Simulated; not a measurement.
We look at the formation energy of the neutral 4 B_C in C (diamond, Fd-3m). Reaction: 4 B (R-3m) + 212 C (diamond) → cell A.

Cell A: a supercell of 216 sites of C (diamond, Fd-3m) with two times B on a C site (4 C at 1.57–1.60 Å); two times B on a C site (4 C at 1.57–1.62 Å); the closest two of these centres are 3.9 Å apart, the farthest 7.7 Å; spin state with PBE: run without spin, k-point mesh 2×2×2.
```xyz
216
Lattice="10.7149 0.0000 0.0000 0.0000 10.7149 0.0000 0.0000 0.0000 10.7149" Properties=species:S:1:pos:R:3 pbc="T T T"
C      1.7753     0.0000     1.7813
C      0.8952     0.9012     0.8808
C      1.7884     1.7883     0.0009
C      0.8943     2.6811     2.6775
C     -0.0087    -0.0097     0.0067
C      2.6755     0.8937     2.6765
C     -0.0008     1.7845     1.7858
C      2.6788     2.6872     0.8973
C      1.7908     0.0043     5.3668
C      0.8946     0.8941     4.4617
C      1.7845     1.7827     3.5720
C      0.8930     2.6854     6.2432
C     -0.0010    -0.0009     3.5687
C      2.6788     0.8998     6.2557
C      0.0006     1.7827     5.3586
C      2.6794     2.6816     4.4637
B      1.7795    -0.0070     8.9331
C      0.8742     0.9205     8.0094
C      1.7760     1.7904     7.1427
C      0.8943     2.6806     9.8179
C     -0.0036     0.0035     7.1420
C      2.7060     0.9217     9.8416
C     -0.0061     1.7871     8.9241
C      2.6786     2.6798     8.0381
C      1.7842     3.5724     1.7886
C      0.8947     4.4659     0.8926
C      1.7846     5.3520    -0.0024
C      0.8958     6.2527     2.6809
C     -0.0011     3.5697    -0.0003
C      2.6821     4.4691     2.6811
C     -0.0003     5.3558     1.7871
C      2.6790     6.2454     0.8855
C      1.7791     3.5688     5.3568
C      0.8933     4.4674     4.4630
C      1.7831     5.3573     3.5737
C      0.8945     6.2458     6.2572
C     -0.0011     3.5699     3.5718
C      2.6691     4.4597     6.2518
C     -0.0031     5.3537     5.3594
C      2.6785     6.2544     4.4646
C      1.7828     3.5672     8.9295
C      0.8922     4.4643     8.0376
C      1.7792     5.3510     7.1517
C      0.8927     6.2516     9.8221
C     -0.0015     3.5694     7.1460
C      2.6770     4.4643     9.8186
C     -0.0007     5.3549     8.9296
C      2.6730     6.2522     8.0412
C      1.7887     7.1325     1.7827
C      0.8959     8.0341     0.8961
C      1.7760     8.9197     0.0088
C      0.8722     9.8515     2.6472
C     -0.0002     7.1403     0.0020
C      2.6954     8.0201     2.6391
C     -0.0028     8.9333     1.7856
C      2.6759     9.8256     0.8863
C      1.7733     7.1326     5.3666
C      0.8724     8.0158     4.4868
B      1.7818     8.9224     3.5820
C      0.8978     9.8230     6.2487
C     -0.0077     7.1344     3.5815
C      2.6815     8.0304     6.2399
C     -0.0071     8.9182     5.3670
C      2.6994     9.8549     4.4813
C      1.7813     7.1419     8.9345
C      0.8953     8.0391     8.0372
C      1.7902     8.9232     7.1419
C      0.8731     9.8023     9.8412
C     -0.0026     7.1410     7.1473
C      2.6781     8.0388     9.8187
C     -0.0076     8.9208     8.9394
C      2.7080     9.7998     8.0072
C      5.3573     0.0005     1.7864
C      4.4692     0.8955     0.8960
C      5.3549     1.7801    -0.0024
C      4.4620     2.6788     2.6721
C      3.5707     0.0023     0.0033
C      6.2526     0.8975     2.6791
C      3.5616     1.7771     1.7881
C      6.2490     2.6800     0.8898
C      5.3604    -0.0037     5.3555
C      4.4731     0.9029     4.4616
C      5.3601     1.7881     3.5729
C      4.4654     2.6814     6.2512
C      3.5746     0.0035     3.5797
C      6.2536     0.8921     6.2531
C      3.5714     1.7852     5.3590
C      6.2612     2.6777     4.4703
C      5.3537    -0.0007     8.9303
C      4.4660     0.8939     8.0374
C      5.3557     1.7825     7.1456
C      4.4728     2.6859     9.8219
C      3.5745    -0.0104     7.1405
C      6.2524     0.8942     9.8209
C      3.5730     1.7867     8.9379
C      6.2514     2.6808     8.0361
C      5.3237     3.5467     1.7658
C      4.4638     4.4613     0.8878
C      5.3588     5.3558     0.0031
C      4.4706     6.2504     2.6784
C      3.5645     3.5702    -0.0041
B      6.2692     4.4633     2.6642
C      3.5704     5.3544     1.7868
C      6.2619     6.2600     0.8819
C      5.3567     3.5714     5.3604
C      4.4619     4.4743     4.4700
C      5.3220     5.3819     3.6071
C      4.4421     6.2261     6.2672
C      3.5693     3.5712     3.5726
C      6.2485     4.4680     6.2471
C      3.5513     5.3490     5.3768
C      6.2857     6.2261     4.4295
C      5.3588     3.5691     8.9349
C      4.4669     4.4605     8.0411
C      5.3474     5.3481     7.1524
C      4.4666     6.2507     9.8191
C      3.5682     3.5669     7.1477
C      6.2532     4.4681     9.8215
C      3.5700     5.3540     8.9321
C      6.2501     6.2517     8.0313
C      5.3592     7.1409     1.7874
C      4.4713     8.0396     0.8819
C      5.3591     8.9279    -0.0041
C      4.4649     9.8308     2.6698
C      3.5723     7.1401    -0.0006
C      6.2511     8.0361     2.6756
C      3.5743     8.9202     1.7798
C      6.2514     9.8243     0.8913
B      5.3394     7.1461     5.3719
C      4.4454     8.0616     4.4284
C      5.3474     8.9319     3.5661
C      4.4793     9.8216     6.2453
C      3.5592     7.1523     3.5695
C      6.2851     8.0611     6.2680
C      3.5686     8.9347     5.3596
C      6.2524     9.8227     4.4623
C      5.3595     7.1388     8.9283
C      4.4719     8.0299     8.0314
C      5.3625     8.9287     7.1485
C      4.4644     9.8244     9.8183
C      3.5608     7.1338     7.1533
C      6.2537     8.0413     9.8146
C      3.5732     8.9222     8.9233
C      6.2545     9.8283     8.0398
C      8.9242    -0.0019     1.7906
C      8.0360     0.8960     0.8924
C      8.9273     1.7851     0.0019
C      8.0419     2.6784     2.6813
C      7.1421    -0.0005     0.0006
C      9.8201     0.8974     2.6767
C      7.1411     1.7873     1.7888
C      9.8236     2.6809     0.8898
C      8.9306    -0.0012     5.3567
C      8.0370     0.8941     4.4634
C      8.9314     1.7817     3.5734
C      8.0368     2.6799     6.2502
C      7.1420    -0.0029     3.5733
C      9.8210     0.8946     6.2431
C      7.1416     1.7772     5.3662
C      9.8246     2.6792     4.4619
C      8.9289    -0.0011     8.9305
C      8.0389     0.8955     8.0360
C      8.9284     1.7835     7.1457
C      8.0367     2.6821     9.8208
C      7.1433    -0.0024     7.1459
C      9.8249     0.8946     9.8182
C      7.1422     1.7846     8.9306
C      9.8168     2.6858     8.0353
C      8.9256     3.5726     1.7881
C      8.0471     4.4743     0.8831
C      8.9338     5.3551    -0.0040
C      8.0558     6.2594     2.6603
C      7.1414     3.5730     0.0042
C      9.8245     4.4652     2.6764
C      7.1638     5.3826     1.7655
C      9.8284     6.2530     0.8907
C      8.9358     3.5672     5.3659
C      8.0481     4.4530     4.4657
C      8.9241     5.3508     3.5709
C      8.0367     6.2528     6.2487
C      7.1617     3.5468     3.6042
C      9.8243     4.4657     6.2522
C      7.1432     5.3514     5.3547
C      9.8183     6.2459     4.4622
C      8.9252     3.5729     8.9301
C      8.0338     4.4686     8.0335
C      8.9276     5.3559     7.1437
C      8.0371     6.2520     9.8189
C      7.1417     3.5703     7.1445
C      9.8254     4.4670     9.8174
C      7.1417     5.3564     8.9300
C      9.8225     6.2520     8.0369
C      8.9384     7.1487     1.7860
C      8.0384     8.0401     0.8903
C      8.9249     8.9282    -0.0009
C      8.0353     9.8230     2.6803
C      7.1412     7.1483    -0.0058
C      9.8303     8.0426     2.6794
C      7.1421     8.9270     1.7869
C      9.8125     9.8265     0.8914
C      8.9246     7.1393     5.3578
C      8.0396     8.0369     4.4641
C      8.9297     8.9262     3.5733
C      8.0460     9.8302     6.2493
C      7.1455     7.1337     3.5660
C      9.8194     8.0404     6.2576
C      7.1479     8.9310     5.3647
C      9.8264     9.8222     4.4634
C      8.9272     7.1383     8.9324
C      8.0428     8.0381     8.0421
C      8.9265     8.9272     7.1486
C      8.0375     9.8255     9.8204
C      7.1464     7.1466     7.1481
C      9.8188     8.0330     9.8206
C      7.1425     8.9290     8.9288
C      9.8275     9.8254     8.0375
```

Reference: B (R-3m), 12 atoms in the cell, k-point mesh 8×8×8 on the run's own vectors. Conventional cell: a = b = 4.8984 Å, c = 12.5457 Å, α = β = 90.00°, γ = 120.00°.

Reference: C (diamond, Fd-3m), 216 atoms in the cell, the relaxed perfect crystal repeated, atoms not moved again, k-point mesh 2×2×2 on the run's own vectors.

Computed with an electronic-structure code (plane waves, PAW), its PAW set soft_1, cutoff 420 eV. The structures are at rest with PBE, within the held lattices. Neutral cells; Fermi-Dirac smearing of at most 0.05 eV in the solids, energies taken to zero width. Larger cells are relaxed from a start prepared with the learned potential CHGNet, on a coarser mesh till forces fall under 0.03 eV/Å, which some starts already meet. A dispersion term (D3(BJ), or D4 for r2SCAN) was computed beside these levels and is taken off wherever the name lacks it. Space groups of crystals are read within 0.01 Å. No zero-point or thermal terms. The structures are the rest points that the relaxations reached, not proven lowest. Values are for these cell sizes. Mesh and cell size may move defect energies by 0.1 eV or more.

Q: Give the value at the level PBE.

A: 4.52 eV, for 4 B (R-3m) + 212 C (diamond) → cell A.

The program is an electronic-structure code.
